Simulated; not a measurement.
```
Zn
1.0
    2.64422     0.00000     0.00000
   -1.32211     2.28996     0.00000
    0.00000     0.00000    27.83619
Zn
11
Direct
  0.00000   0.00000   0.00137
  0.33333   0.66667   0.09252
  0.00000   0.00000   0.18282
  0.33333   0.66667   0.27325
  0.00000   0.00000   0.36380
  0.33333   0.66667   0.45438
  0.00000   0.00000   0.54493
  0.33333   0.66667   0.63536
  0.00000   0.00000   0.72566
  0.33333   0.66667   0.81681
  0.66667   0.33333   0.90909
```

All values below come from PBE (plane waves to 420 eV, PAW). Scalar-relativistic, without spin–orbit coupling. Its k-point mesh 27×27×4, Fermi–Dirac width 0.1 eV.

Q: This stack holds a planar fault. Which, and at what energy?

A: 1 × E fault in 2H of Zn, layers chhhhhhhhcc; about 155 mJ/m² each.
